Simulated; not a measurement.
Worked example: self-consistent single point of FeAl (P1, 2 atoms in the cell) in the unnamed code.

Level of theory: PBE, PAW files (plane waves; the unnamed code).

The change in words: lattice scaled by 0.98. Reference geometry:
```yaml
crystal:
  lattice:
    - [2.91000, 0.00000, 0.00000]
    - [0.00000, 2.91000, 0.00000]
    - [0.00000, 0.00000, 2.91000]
  atoms:
    - { symbol: Al, position: [0.50361, 0.49765, 0.50212] }
    - { symbol: Fe, position: [0.99639, 0.00235, 0.99788] }
```

Reference input (self-consistent single point, DFT, PBE, plane waves, PAW files): basis.ecutwfc = 420 eV; kpoints.mp_grid.grid = 10 10 10; hamiltonian.xc = pbe; hamiltonian.pseudopotentials = {kind: paw} (the program's default PAW files); scf.occupations.method = fermi_dirac; scf.occupations.width = 0.1 eV. This run's input differs from it in these lines:

```diff
@@ -3,5 +3,5 @@
   lattice:
-    - [2.910000, 0.000000, 0.000000]
-    - [0.000000, 2.910000, 0.000000]
-    - [0.000000, 0.000000, 2.910000]
+    - [2.851800, 0.000000, 0.000000]
+    - [0.000000, 2.851800, 0.000000]
+    - [0.000000, 0.000000, 2.851800]
   atoms:
```

The program printed (abridged):

```
SCF iter   1: F=—  HF=-5018.859391 eV  |F-HF|=—  |Δ(HF+E_count)|=         —  Δρ=4.53e-2  dr2=4.28e-1  ethr=3.10e-3  ⟨swp⟩=4.0  Hψ=32135  notcnv=0
all-band conjugate gradients solve this SCF's bands
preconditioner: auto → none
SCF iter   2: F=—  HF=-5018.760869 eV  |F-HF|=—  |Δ(HF+E_count)|=   9.85e-2  Δρ=3.47e-2  dr2=3.50e-1  ethr=2.25e-3  ⟨swp⟩=2.0  Hψ=12626  notcnv=0
   [... lines left out ...]
SCF iter   4: F=—  HF=-5018.629488 eV  |F-HF|=—  |Δ(HF+E_count)|=   2.56e-3  Δρ=1.19e-3  dr2=1.80e-4  ethr=5.88e-5  ⟨swp⟩=1.6  Hψ=10990  notcnv=0  defer=1
SCF iter   5: F=—  HF=-5018.629467 eV  |F-HF|=—  |Δ(HF+E_count)|=   2.07e-5  Δρ=1.86e-4  dr2=7.11e-6  ethr=9.50e-7  ⟨swp⟩=2.8  Hψ=11517  notcnv=0  defer=1
SCF iter   6: F=—  HF=-5018.629498 eV  |F-HF|=—  |Δ(HF+E_count)|=   3.06e-5  Δρ=2.87e-5  dr2=1.82e-7  ethr=3.74e-8  ⟨swp⟩=2.2  Hψ=9824  notcnv=0  defer=1
SCF iter   7: F=-5018.629498 eV  HF=-5018.629498 eV  |F-HF|=9.36e-9  |Δ(HF+E_count)|=   6.90e-8  Δρ=7.16e-6  dr2=1.14e-8  ethr=5.26e-10  ⟨swp⟩=5.1  Hψ=30249  notcnv=0
SCF 1 converged in 7 iterations: F = -5018.629498 eV  dr2 = 1.14e-8
Free energy (F): -5018.629498 eV
Internal energy: -5018.542366 eV  (E = F + TS)
E sigma→0 (E₀):  -5018.585932 eV
Entropy (-TS):   -0.087132 eV (-43.566 meV/atom)
Fermi energy:    14.304360 eV
--- Forces (eV/Å), atoms counted from 1 ---
  atom   1  Al    -0.17736653     0.11564592    -0.10396444
  atom   2  Fe     0.17736850    -0.11564709     0.10396544
--- Stress (GPa, compression-positive) ---
        3.696503      -0.047273       0.042485
       -0.047273       3.718010      -0.027712
        0.042485      -0.027712       3.721050
  P = ⅓ Tr σ = 3.7119 GPa (37.119 kbar)
  The stress holds the Pulay correction. Without it, at fixed plane waves, as pw.x and ABINIT print it: P = 3.6051 GPa
```

The run converged in 7 iterations. Against the reference run the free energy goes down by 7.9 meV/atom, the pressure goes from -6.64 to 3.71 GPa and the largest force goes from 0.195 to 0.236 eV/Å.

The starting cell has typed, rounded lattice constants, without a prior relaxation at this level. Its atoms were displaced at random from the sites of space group no. 221. For this run, on top of that: lattice scaled by 0.98. Spin polarisation is off in both runs, so the energies and pressures are those of the non-magnetic state. PBE is known to favour a ferromagnetic state for ordered FeAl, which wasn't tried here. With a pressure of about 4 GPa the cell is away from its equilibrium volume at this level. The unnamed code's pressure includes its estimate of the finite-basis (Pulay) stress.

Keys are those of the unnamed code.
